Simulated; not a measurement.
Input:

```
PbS
1.0
    0.00000     2.87724     2.87724
    2.87724     0.00000     2.87724
    2.87724     2.87724     0.00000
S Pb
1 1
Direct
  0.00000   0.00000   0.00000
  0.50000   0.50000   0.50000
```

A single point on PbS with a change (pressure 9 GPa), its geometry relaxed with PBE.

Level of theory: PBE, with spin-orbit coupling. Settings: 10×10×10 k-points, 0.05 eV Fermi–Dirac smearing.

Task: Predict the pressure and band gap.

Result: 
- Pressure = 8.3 GPa
- Band gap = 0.42 eV

Single points use the geometry relaxed with PBE. Load acts through the strain it causes; cell and atoms are relaxed under it. No phonon test of stability was made. Competing high-pressure phases were not computed. The cell was made from PbS in the rock salt structure (space group Fm-3m, No. 225) by this change: pressure 9 GPa.
